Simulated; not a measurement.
Input and output of a self-consistent single point for Y₂O₃ (Ia-3, 40 atoms in the cell) (unnamed code)

Computed with revPBE, PAW files made with PBE (plane waves; the unnamed code).

Input:

Unnamed-code input:
```yaml
# Y2O3
crystal:
  lattice:
    - [-5.231731, 5.231731, 5.231731]
    - [5.231731, -5.231731, 5.231731]
    - [5.231731, 5.231731, -5.231731]
  atoms:
    - { symbol: Y, position: [0.500000, 0.500000, 0.500000] }
    - { symbol: Y, position: [0.500000, 0.000000, 0.000000] }
    - { symbol: Y, position: [0.000000, 0.000000, 0.500000] }
    - { symbol: Y, position: [0.000000, 0.500000, 0.000000] }
    - { symbol: Y, position: [0.250000, 0.716500, 0.466500] }
    - { symbol: Y, position: [0.750000, 0.783500, 0.033500] }
    - { symbol: Y, position: [0.466500, 0.250000, 0.716500] }
    - { symbol: Y, position: [0.033500, 0.750000, 0.783500] }
    - { symbol: Y, position: [0.716500, 0.466500, 0.250000] }
    - { symbol: Y, position: [0.783500, 0.033500, 0.750000] }
    - { symbol: Y, position: [0.750000, 0.283500, 0.533500] }
    - { symbol: Y, position: [0.250000, 0.216500, 0.966500] }
    - { symbol: Y, position: [0.533500, 0.750000, 0.283500] }
    - { symbol: Y, position: [0.966500, 0.250000, 0.216500] }
    - { symbol: Y, position: [0.283500, 0.533500, 0.750000] }
    - { symbol: Y, position: [0.216500, 0.966500, 0.250000] }
    - { symbol: O, position: [0.536100, 0.773700, 0.543400] }
    - { symbol: O, position: [0.730300, 0.992700, 0.956600] }
    - { symbol: O, position: [0.769700, 0.726300, 0.262400] }
    - { symbol: O, position: [0.963900, 0.507300, 0.237600] }
    - { symbol: O, position: [0.543400, 0.536100, 0.773700] }
    - { symbol: O, position: [0.956600, 0.730300, 0.992700] }
    - { symbol: O, position: [0.262400, 0.769700, 0.726300] }
    - { symbol: O, position: [0.237600, 0.963900, 0.507300] }
    - { symbol: O, position: [0.773700, 0.543400, 0.536100] }
    - { symbol: O, position: [0.992700, 0.956600, 0.730300] }
    - { symbol: O, position: [0.726300, 0.262400, 0.769700] }
    - { symbol: O, position: [0.507300, 0.237600, 0.963900] }
    - { symbol: O, position: [0.463900, 0.226300, 0.456600] }
    - { symbol: O, position: [0.269700, 0.007300, 0.043400] }
    - { symbol: O, position: [0.230300, 0.273700, 0.737600] }
    - { symbol: O, position: [0.036100, 0.492700, 0.762400] }
    - { symbol: O, position: [0.456600, 0.463900, 0.226300] }
    - { symbol: O, position: [0.043400, 0.269700, 0.007300] }
    - { symbol: O, position: [0.737600, 0.230300, 0.273700] }
    - { symbol: O, position: [0.762400, 0.036100, 0.492700] }
    - { symbol: O, position: [0.226300, 0.456600, 0.463900] }
    - { symbol: O, position: [0.007300, 0.043400, 0.269700] }
    - { symbol: O, position: [0.273700, 0.737600, 0.230300] }
    - { symbol: O, position: [0.492700, 0.762400, 0.036100] }
kpoints:
  mp_grid: { grid: [3, 3, 3] }
hamiltonian:
  xc: revpbe
  pseudopotentials: { paw: { folder: ./paw }, kind: paw }
scf:
  occupations: { method: gaussian, width: 0.1 }
output:
  forces: true
  eigenvalues: true
  stress: true
```

Output (repeated stretches shortened):

```
WARN basis.ecutwfc = 420 eV, the default
WARN dft: RAYON_NUM_THREADS=1 ignored (pool sized by the plan → 1); use --threads N
Pseudopotentials: kind: paw
Pseudopotential: Y, paw, valence charge 11
Pseudopotential: O, paw, valence charge 6
Crystal: 40 atoms, lattice volume = 572.791 Å³
Basis set: ecut = 420 eV, 11057 PW (Γ), exchange–correlation on 128×128×128 points (8 copies of the dense FFT grid, shifted against one another)
Bands: 200, of which v1, the nominal top of the filled ones, is band 160 counted from 1 (159 counted from 0)
Symmetry: 24 space group operations
Space group: Ia-3 (ITA 206), of the structure as read, at distance tolerance 8.3e-5 Å
k-points: 4 of 27
PAW frozen core: Y, regenerated for the run's functional, and the local potential with it
PAW frozen core: O, regenerated for the run's functional, and the local potential with it
Initial density: superposition of atomic densities (chi_scale 0.1, normalization cell, long waves kept (reshape's long-wave potential 0.00 eV rms))
Initial wavefunctions: pseudopotential atomic-orbital guess
Eigensolver: davidson
Functional: x = revpbe(κ = 1.245, μ = 0.2195149727645171), c = pbe(β = 0.06672455060314922)
SCF iter   1: F=—  HF=-75389.582963 eV  |F-HF|=—  |Δ(HF+E_count)|=         —  Δρ=4.85e-2  dr2=1.82e1  ethr=3.10e-3  ⟨swp⟩=6.0  Hψ=2935  notcnv=0
all-band conjugate gradients solve this SCF's bands
preconditioner: auto → Resta (q_TF=auto, 2.476 Å⁻¹)
SCF iter   2: F=—  HF=-75387.107240 eV  |F-HF|=—  |Δ(HF+E_count)|=    2.48e0  Δρ=2.90e-2  dr2=6.33e0  ethr=3.10e-3  ⟨swp⟩=4.0  Hψ=1571  notcnv=0  defer=137
SCF iter   3: F=—  HF=-75386.682492 eV  |F-HF|=—  |Δ(HF+E_count)|=   4.25e-1  Δρ=1.13e-2  dr2=8.16e-1  ethr=1.98e-3  ⟨swp⟩=3.8  Hψ=1306  notcnv=0  defer=137
SCF iter   4: F=—  HF=-75386.640514 eV  |F-HF|=—  |Δ(HF+E_count)|=   4.20e-2  Δρ=4.26e-3  dr2=7.48e-2  ethr=2.55e-4  ⟨swp⟩=2.0  Hψ=1169  notcnv=0  defer=137
SCF iter   5: F=—  HF=-75386.711509 eV  |F-HF|=—  |Δ(HF+E_count)|=   7.10e-2  Δρ=8.91e-4  dr2=4.60e-3  ethr=2.34e-5  ⟨swp⟩=2.0  Hψ=974  notcnv=0  defer=137
SCF iter   6: F=—  HF=-75386.725593 eV  |F-HF|=—  |Δ(HF+E_count)|=   1.41e-2  Δρ=1.43e-4  dr2=1.23e-4  ethr=1.44e-6  ⟨swp⟩=2.0  Hψ=1314  notcnv=0  defer=137
SCF iter   7: F=—  HF=-75386.726196 eV  |F-HF|=—  |Δ(HF+E_count)|=   6.03e-4  Δρ=2.76e-5  dr2=5.94e-6  ethr=3.84e-8  ⟨swp⟩=2.0  Hψ=1239  notcnv=0  defer=137
SCF iter   8: F=—  HF=-75386.724518 eV  |F-HF|=—  |Δ(HF+E_count)|=   1.68e-3  Δρ=6.79e-6  dr2=4.69e-7  ethr=1.86e-9  ⟨swp⟩=2.0  Hψ=1340  notcnv=0  defer=137
SCF iter   9: F=-75386.724518 eV  HF=-75386.724518 eV  |F-HF|=7.25e-8  |Δ(HF+E_count)|=   8.13e-7  Δρ=2.04e-6  dr2=2.27e-8  ethr=3.13e-11  ⟨swp⟩=13.0  Hψ=4254  notcnv=0
SCF 1 converged in 9 iterations: F = -75386.724518 eV  dr2 = 2.27e-8
SCF converged after 9 iterations
Free energy (F): -75386.724518 eV
Harris-Foulkes:  -75386.724518 eV  (|F-HF|=7.25e-8)
Internal energy: -75386.724518 eV  (E = F + TS)
E sigma→0 (E₀):  -75386.724518 eV
Fermi energy:    10.851142 eV
--- Per-component energies (eV) ---
  E_band       = -1314.301682
  E_kinetic    = 9214.024085
  E_local      = -16926.762843  (includes V_loc(G=0)·N_el)
  E_nonlocal   = 1638.409205
  E_hartree    = 5973.950903
  E_xc         = -4651.130956
  E_vxc        = -5566.731694  (∫ρ·V_xc dr)
  E_paw        = -49045.552898  (= ΣΔE_a)
  E_vpaw       = -1621.162610  (= ΣTr[D̂ρ^β])
  E_aug_tail   = 0.018742  (compensation charges beyond the density's cutoff)
  E_ewald      = -21588.481907
  E_core_change = -1.198850  (= ΣΔE_core)
  E_smearing   = -0.000000  (= −TS)
  E_closure    = -0.000000  (closes the sum)
  Σ components = -75386.724518   (vs F -75386.724518, Δ=0.00e0)
--- Forces (eV/Å), atoms counted from 1 ---
  atom   1  Y      0.00000000    -0.00000000    -0.00000000
  atom   2  Y      0.00000000     0.00000000    -0.00000000
  atom   3  Y      0.00000000    -0.00000000    -0.00000000
  atom   4  Y      0.00000000    -0.00000000    -0.00000000
  atom   5  Y     -0.11135393     0.00000000     0.00000000
  atom   6  Y      0.11135393    -0.00000000     0.00000000
   [... 29 lines left out ...]
  atom  36  O     -0.46858637     0.01680369     0.05188061
  atom  37  O     -0.05188061     0.46858637     0.01680369
  atom  38  O      0.05188061     0.46858637    -0.01680369
  atom  39  O     -0.05188061    -0.46858637    -0.01680369
  atom  40  O      0.05188061    -0.46858637     0.01680369
  max |Σ_I F_I| component: 3.89e-16 eV/Å
--- Stress (GPa, compression-positive) ---
       11.605522      -0.000000      -0.000000
       -0.000000      11.605522      -0.000000
        0.000000       0.000000      11.605522
  P = ⅓ Tr σ = 11.6055 GPa (116.055 kbar)
  The stress holds the Pulay correction. Without it, at fixed plane waves, as pw.x and ABINIT print it: P = 11.3612 GPa
--- Band table (eV) ---
  k-point 0: bands = ["-30.7847", "-30.7724", "-30.7724", "-30.7724", "-30.5886", "-30.5632", "-30.5632", "-30.5459", "-30.5459", "-30.5459", "-30.5444", "-30.5444", "-30.5444", "-30.5175", "-30.5175", "-30.5110", "-12.0210", "-12.0210", "-12.0210", [...]
  k-point 1: bands = ["-30.7809", "-30.7747", "-30.7729", "-30.7729", "-30.5840", "-30.5707", "-30.5645", "-30.5598", "-30.5534", "-30.5479", "-30.5372", "-30.5318", "-30.5303", "-30.5217", "-30.5180", "-30.5133", "-11.9497", "-11.9404", "-11.9154", [...]
  k-point 2: bands = ["-30.7762", "-30.7762", "-30.7762", "-30.7726", "-30.5757", "-30.5744", "-30.5744", "-30.5633", "-30.5482", "-30.5482", "-30.5338", "-30.5338", "-30.5261", "-30.5190", "-30.5190", "-30.5169", "-11.9048", "-11.9048", "-11.8414", [...]
  k-point 3: bands = ["-30.7786", "-30.7755", "-30.7755", "-30.7713", "-30.5800", "-30.5722", "-30.5704", "-30.5593", "-30.5565", "-30.5525", "-30.5324", "-30.5307", "-30.5259", "-30.5210", "-30.5174", "-30.5149", "-11.9448", "-11.9027", "-11.8967", [...]
```

The run converged in 9 iterations.

The starting cell was generated: these elements placed on a structure prototype, without a prior relaxation; it need not be a known phase or ordering of this composition. Its lattice was rescaled by a random factor within 2.5 % of one. With a pressure of about 12 GPa the cell is away from its equilibrium volume at this level. The unnamed code's pressure includes its estimate of the finite-basis (Pulay) stress.

Cost on one core of a shared machine: roughly 40 s.
